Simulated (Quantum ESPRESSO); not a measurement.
## A self-consistent single point of TeHO3 (Pna2_1, 40 atoms in the cell) with Quantum ESPRESSO

Level of theory: LDA (PZ), GBRV 1.5 ultrasoft (LDA) pseudopotentials (plane waves; Quantum ESPRESSO 7.5).

The input file:

```fortran
&CONTROL
   calculation = 'scf'
   prefix = 'teho3'
   outdir = './tmp'
   pseudo_dir = './'
   tprnfor = .true.
   tstress = .true.
/
&SYSTEM
   ibrav = 8
   A = 12.0900440000
   B = 8.4011750000
   C = 4.8775080000
   nat = 40
   ntyp = 3
   ecutwfc = 40
   ecutrho = 200
   occupations = 'fixed'
   nbnd = 104
/
&ELECTRONS
   conv_thr = 1e-10
   mixing_beta = 0.5
/
ATOMIC_SPECIES
Te   127.6000  te_lda_v1.uspp.F.UPF
H      1.0080  h_lda_v1.4.uspp.F.UPF
O     15.9990  o_lda_v1.2.uspp.F.UPF
ATOMIC_POSITIONS {angstrom}
Te    4.6912997733    3.8989013057    0.0032679304
Te    7.3987442267    4.5022736943    2.4420219304
Te    1.3537222267    8.0994888057    2.4420219304
Te   10.7363217733    0.3016861942    0.0032679304
Te    0.7419660003    3.0061924502    4.1720252429
Te   11.3480779997    5.3949825497    1.7332712429
Te    5.3030559997    7.2067799502    1.7332712429
Te    6.7869880003    1.1943950497    4.1720252429
H     3.2676970923    4.7177638330    2.8974836274
H     8.8223469077    3.6834111670    0.4587296274
H     2.7773249077    0.5171763330    0.4587296274
H     9.3127190923    7.8839986670    2.8974836274
H     3.5287211423    2.6664489332    1.9215918268
H     8.5613228577    5.7347260668    4.3603458268
H     2.5163008577    6.8670364333    4.3603458268
H     9.5737431423    1.5341385668    1.9215918268
O     3.1573149906    4.0484422208    3.6164770817
O     8.9327290094    4.3527327793    1.1777230817
O     2.8877070094    8.2490297208    1.1777230817
O     9.2023369906    0.1521452792    3.6164770817
O     0.5160030779    3.7789325267    2.4359250454
O    11.5740409221    4.6222424733    4.8746790454
O     5.5290189221    7.9795200268    4.8746790454
O     6.5610250779    0.4216549733    2.4359250454
O     7.8776308695    2.9110071375    3.4113778703
O     4.2124131305    5.4901678625    0.9726238703
O    10.2574351305    7.1115946375    0.9726238703
O     1.8326088695    1.2895803625    3.4113778703
O     6.2539379603    3.4164218255    1.1743088261
O     5.8361060397    4.9847531745    3.6130628261
O    11.8811280397    7.6170093255    3.6130628261
O     0.2089159603    0.7841656745    1.1743088261
O     5.1322236780    2.2493305945    3.8798625137
O     6.9578203220    6.1518444055    1.4411085137
O     0.9127983220    6.4499180945    1.4411085137
O    11.1772456780    1.9512569055    3.8798625137
O     3.3570425175    2.8033880857    0.9545283156
O     8.7330014825    5.5977869143    3.3932823156
O     2.6879794825    7.0039755858    3.3932823156
O     9.4020645175    1.3971994142    0.9545283156
K_POINTS {automatic}
2 2 3  0 0 0
```

Output, abridged:

```
     G-vector sticks info
     --------------------
     sticks:   dense  smooth     PW     G-vecs:    dense   smooth      PW
     Sum        5765    4601   1281               159721   114125   16647

     bravais-lattice index     =            8
     lattice parameter (alat)  =      22.8469  a.u.
     unit-cell volume          =    3343.2011 (a.u.)^3
     number of atoms/cell      =           40
     number of atomic types    =            3
     number of electrons       =       200.00
     number of Kohn-Sham states=          104
     kinetic-energy cutoff     =      40.0000  Ry
     charge density cutoff     =     200.0000  Ry
     scf convergence threshold =      1.0E-10
     mixing beta               =       0.5000
     number of iterations used =            8  plain     mixing
     Exchange-correlation= SLA  PZ   NOGX NOGC
                           (   1   1   0   0   0   0   0)

     crystal axes: (cart. coord. in units of alat)
               a(1) = (   1.000000   0.000000   0.000000 )
               a(2) = (   0.000000   0.694884   0.000000 )
               a(3) = (   0.000000   0.000000   0.403432 )

     reciprocal axes: (cart. coord. in units 2 pi/alat)
               b(1) = (  1.000000  0.000000  0.000000 )
               b(2) = (  0.000000  1.439090  0.000000 )
               b(3) = (  0.000000  0.000000  2.478734 )

     ./te_lda_v1.uspp.F.UPF
     Pseudo is Ultrasoft + core correction, Zval =  6.0
     Using radial grid of  891 points,  5 beta functions with:
     Q(r) pseudized with  6 coefficients,  rinner =    1.800   1.800   1.800
                                                       1.800   1.800

     ./h_lda_v1.4.uspp.F.UPF
     Pseudo is Ultrasoft, Zval =  1.0
     Using radial grid of  615 points,  2 beta functions with:
     Q(r) pseudized with  8 coefficients,  rinner =    0.700

     ./o_lda_v1.2.uspp.F.UPF
     Pseudo is Ultrasoft + core correction, Zval =  6.0
   [... lines left out ...]
        37        O      tau(  37) = (   0.2776700   0.2318758   0.0789516  )
        38        O      tau(  38) = (   0.7223300   0.4630080   0.2806675  )
        39        O      tau(  39) = (   0.2223300   0.5793176   0.2806675  )
        40        O      tau(  40) = (   0.7776700   0.1155661   0.0789516  )

     number of k points=     8
                       cart. coord. in units 2pi/alat
        k(    1) = (   0.0000000   0.0000000   0.0000000), wk =   0.1666667
        k(    2) = (   0.0000000   0.0000000   0.8262446), wk =   0.3333333
        k(    3) = (   0.0000000  -0.7195448   0.0000000), wk =   0.1666667
        k(    4) = (   0.0000000  -0.7195448   0.8262446), wk =   0.3333333
        k(    5) = (  -0.5000000   0.0000000   0.0000000), wk =   0.1666667
        k(    6) = (  -0.5000000   0.0000000   0.8262446), wk =   0.3333333
        k(    7) = (  -0.5000000  -0.7195448   0.0000000), wk =   0.1666667
        k(    8) = (  -0.5000000  -0.7195448   0.8262446), wk =   0.3333333

     Dense  grid:   159721 G-vectors     FFT dimensions: ( 108,  72,  48)

     Smooth grid:   114125 G-vectors     FFT dimensions: (  96,  64,  40)

     Initial potential from superposition of free atoms

     starting charge     199.9984, renormalised to     200.0000
     Self-consistent Calculation

     iteration #  1     ecut=    40.00 Ry     beta= 0.50
     Davidson diagonalization with overlap
     ethr =  1.00E-02,  avg # of iterations =  2.0

     total energy              =    -991.31760040 Ry
     estimated scf accuracy    <      10.75546528 Ry

     iteration #  2     ecut=    40.00 Ry     beta= 0.50
     Davidson diagonalization with overlap
     ethr =  5.38E-03,  avg # of iterations =  2.5

     total energy              =    -994.71035144 Ry
     estimated scf accuracy    <       2.93811625 Ry

     iteration #  3     ecut=    40.00 Ry     beta= 0.50
     Davidson diagonalization with overlap
     ethr =  1.47E-03,  avg # of iterations =  2.0

     total energy              =    -995.09729152 Ry
     estimated scf accuracy    <       0.28646646 Ry

   [... 12 blocks of this kind left out ...]

     iteration # 16     ecut=    40.00 Ry     beta= 0.50
     Davidson diagonalization with overlap
     ethr =  4.69E-13,  avg # of iterations =  5.0

     total energy              =    -995.14609255 Ry
     estimated scf accuracy    <          1.7E-09 Ry

     iteration # 17     ecut=    40.00 Ry     beta= 0.50
     Davidson diagonalization with overlap
     ethr =  4.69E-13,  avg # of iterations =  3.0
     End of self-consistent calculation

          k = 0.0000 0.0000 0.0000 ( 14277 PWs)   bands (ev):

   -16.4426 -16.3169 -15.8195 -15.6879 -14.9679 -14.7652 -14.5336 -14.5245
   -14.5114 -14.3272 -14.3117 -14.3023 -14.2264 -14.1487 -13.5075 -13.4850
   -13.4583 -13.3791 -13.3291 -13.3151 -12.9908 -12.9865 -12.8823 -12.8694
    -7.9216  -7.8947  -7.3963  -7.3028  -7.0158  -6.9225  -4.5436  -4.2828
    -3.8589  -3.8474  -3.0966  -3.0850  -2.6990  -2.6276  -2.2908  -2.2244
    -2.1032  -1.8577  -1.8185  -1.7755  -1.6219  -1.5171  -1.4775  -1.4183
    -1.1943  -1.1814  -1.1184  -1.0210  -0.6695  -0.1598  -0.0718   0.0482
     0.3538   0.4372   0.5094   0.5406   0.6344   0.6797   0.7581   1.0751
     1.1779   1.1877   1.2804   1.3045   1.4166   1.4784   1.4861   1.5175
     1.6806   1.7102   1.7497   1.7899   1.9395   1.9903   2.0973   2.1446
     2.1617   2.2651   2.2911   2.3758   2.4600   2.4671   2.4748   2.5836
     2.6865   2.6876   2.7541   2.8368   2.8438   2.8947   2.9573   3.0392
     3.1593   3.2165   3.4368   3.5728   5.4704   5.4955   6.2262   6.6798

          k = 0.0000 0.0000 0.8262 ( 14228 PWs)   bands (ev):

   -16.1690 -16.0664 -15.7634 -15.7211 -14.7993 -14.6690 -14.6184 -14.5956
   -14.4614 -14.4496 -14.4116 -14.3790 -14.2069 -14.1266 -13.8322 -13.7755
   -13.5081 -13.4980 -13.2779 -13.2399 -13.0466 -13.0407 -13.0147 -13.0128
    -7.6883  -7.6254  -7.2049  -7.0979  -6.7602  -6.6185  -5.3422  -5.3373
    -3.8361  -3.7577  -3.4948  -3.4354  -2.4645  -2.4279  -2.2441  -2.1854
    -2.0450  -1.8915  -1.8577  -1.8544  -1.6885  -1.4634  -1.4365  -1.3242
    -0.9539  -0.7745  -0.7362  -0.4559  -0.3790  -0.3271  -0.2793  -0.2459
     0.1952   0.2473   0.3943   0.6322   0.6622   0.7505   1.0804   1.1227
     1.2715   1.3421   1.3505   1.4284   1.4441   1.5473   1.5504   1.6172
     1.7502   1.7886   1.7923   1.8323   1.9280   2.0664   2.1741   2.2374
     2.2393   2.2664   2.3945   2.4126   2.4659   2.5440   2.5468   2.5899
     2.6284   2.6960   2.7306   2.8125   2.8739   2.8888   3.0079   3.0239
     3.1917   3.2074   3.2645   3.3746   5.6581   5.7069   6.1118   6.1929

   [... lines left out ...]
     highest occupied, lowest unoccupied level (ev):     3.5728    5.4418
!    total energy              =    -995.14609255 Ry
   [... lines left out ...]

     convergence has been achieved in  17 iterations

     Forces acting on atoms (cartesian axes, Ry/au):

     atom    1 type  1   force =     0.01120720    0.00150946   -0.00336114
     atom    2 type  1   force =    -0.01120720   -0.00150946   -0.00336114
     atom    3 type  1   force =    -0.01120720    0.00150946   -0.00336114
     atom    4 type  1   force =     0.01120720   -0.00150946   -0.00336114
     atom    5 type  1   force =     0.01295928   -0.00405234    0.01566755
     atom    6 type  1   force =    -0.01295928    0.00405234    0.01566755
   [... 29 lines left out ...]
     atom   36 type  3   force =    -0.00580097    0.00454915   -0.00758264
     atom   37 type  3   force =    -0.00882655   -0.00579255   -0.00701994
     atom   38 type  3   force =     0.00882655    0.00579255   -0.00701994
     atom   39 type  3   force =     0.00882655   -0.00579255   -0.00701994
     atom   40 type  3   force =    -0.00882655    0.00579255   -0.00701994

     Total force =     0.125367     Total SCF correction =     0.000008

          total   stress  (Ry/bohr**3)                   (kbar)     P=      -21.90
  -0.00017065   0.00000000   0.00000000          -25.10        0.00        0.00
   0.00000000  -0.00014583   0.00000000            0.00      -21.45        0.00
   0.00000000   0.00000000  -0.00013013            0.00        0.00      -19.14

   JOB DONE.
```

The run converged in 17 iterations.

The starting cell comes from a database of computed structures (which also holds hypothetical and non-ambient phases and stackings), without a prior relaxation at this level. Its lattice was rescaled by a random factor within 2.5 % of one. Spin-orbit coupling is off.

Cost on one core of a shared machine: roughly 10 min.
